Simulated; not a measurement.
Defect migration in InF3 (R-3c): interstitial Li, charge state +1. Level of theory: PBE, PAW (plane waves to 420 eV).

Cell of 96 host sites held at the relaxed PBE lattice; the Γ point alone; Fermi-Dirac width 0.01 eV, spin-restricted; finite-size errors left in. Energies are static. The charge state is imposed; whether it is stable for some Fermi level was not computed. Sites that were not tried may lie lower.

Barriers: single points on a 2×2×2 k-point mesh shifted by half a step along c at the bands' geometries.

The step: Li moves alone to another site. Atoms about the jump, Cartesian Å from the middle of the jump, before and after:

```tsv
atom	x0	y0	z0	x1	y1	z1
Li1	1.40	0.80	-0.53	-1.40	-0.80	0.53
F2	-0.60	0.79	-1.19	-0.89	0.67	-1.05
F3	0.89	-0.67	1.05	0.60	-0.79	1.19
F4	-0.26	-2.10	-1.22	-0.37	-1.98	-1.05
F5	0.37	1.98	1.05	0.26	2.10	1.22
In6	-1.44	2.42	-0.01	-1.41	2.46	0.01
In7	1.41	-2.46	-0.01	1.44	-2.42	0.01
F8	2.41	-0.92	-1.19	2.49	-1.08	-1.20
F9	-2.49	1.08	1.20	-2.41	0.92	1.19
In10	-1.39	-0.81	-2.45	-1.40	-0.80	-2.53
In11	1.40	0.80	2.53	1.39	0.81	2.45
F12	2.93	1.11	1.05	3.04	1.09	1.19
F13	-3.04	-1.09	-1.19	-2.93	-1.11	-1.05
```

### Question
Predict the transition state.

### Answer

```tsv
atom	x	y	z
Li1	0.00	0.00	-0.01
F2	-0.95	0.89	-1.30
F3	0.96	-0.88	1.28
F4	-0.21	-1.67	-1.00
F5	0.21	1.68	0.99
In6	-1.51	2.55	-0.03
In7	1.52	-2.54	0.02
F8	2.51	-1.11	-1.16
F9	-2.51	1.12	1.15
In10	-1.48	-0.80	-2.55
In11	1.48	0.81	2.54
F12	3.06	1.13	1.22
F13	-3.06	-1.12	-1.23
```
It lies 0.35 eV above the start and 0.35 eV above the end. The saddle point's order was not checked, and it lies on a symmetry element of the cell, where a band can be held.
